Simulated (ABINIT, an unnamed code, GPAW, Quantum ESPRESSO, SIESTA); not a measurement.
Sn2Ir (Fm-3m, 3 atoms in the cell) computed with different codes at matched settings

Self-consistent single point.

```
Sn2Ir
1.0
    0.00000     3.18352     3.18352
    3.18352     0.00000     3.18352
    3.18352     3.18352     0.00000
Sn Ir
2 1
Cartesian
  4.77529   4.77529   4.77529
  1.59176   1.59176   1.59176
  0.00000   0.00000   0.00000
```

All programs got the same cell, k-point mesh and kind of occupations (in the unnamed code's words: kpoints.mp_grid.grid = 12 12 12; scf.occupations.method = fermi_dirac; scf.occupations.width = 0.1 eV); potentials, basis and cutoffs are each program's usual ones.

```tsv
code	model	pressure (GPa)	k-points	cutoff
ABINIT	PBEsol, norm-conserving pseudopotentials (PseudoDojo nc-sr-04 PBEsol standard)	-1.11	72	36 Ha
SIESTA	GGA PBEsol, numerical atomic orbitals TZP, PseudoDojo PBEsol standard norm-conserving potentials (rewritten from UPF to PSML)	-0.85	948	grid 300 Ry
GPAW	PBEsol, GPAW PAW datasets PBEsol (made by gpaw-setup)	-1.67	72	600 eV
unnamed code	PBEsol, PAW files made with PBE	-1.15	72	420 eV
Quantum ESPRESSO	PBEsol, GBRV 1.5 ultrasoft (PBESOL) pseudopotentials	-1.42	72	40 Ry
```

The spread over the programs that give each value: pressure within 0.82 GPa.

The starting cell comes from a database of computed structures (which also holds hypothetical and non-ambient phases and stackings), without a prior relaxation at this level. On the unnamed code's run: Spin-orbit coupling is off. Spin polarisation is off.

Task: Why do the programs differ, and what cannot be compared?

Result: Differences of this kind can come from the potentials, where these differ, and from what each basis and cutoff leave unconverged. The valence holds different numbers of electrons (ABINIT 45, SIESTA 45, GPAW 43, the unnamed code 45, Quantum ESPRESSO 43). The zero of total energies and Fermi levels follows the potentials and each program's conventions, so they are not compared here. SIESTA uses small atom-centred bases, whose incompleteness enters pressures, forces and empty levels differently from a plane-wave cutoff. The unnamed code's pressure is given at a fixed set of plane waves, as the other plane-wave codes print theirs. The programs reduce the same mesh by symmetry to different extents, which changes the work and not the result.

Left out of this page: Elk and FLEUR (not drawn, or without a comparable value).

Keys are those of the unnamed code.
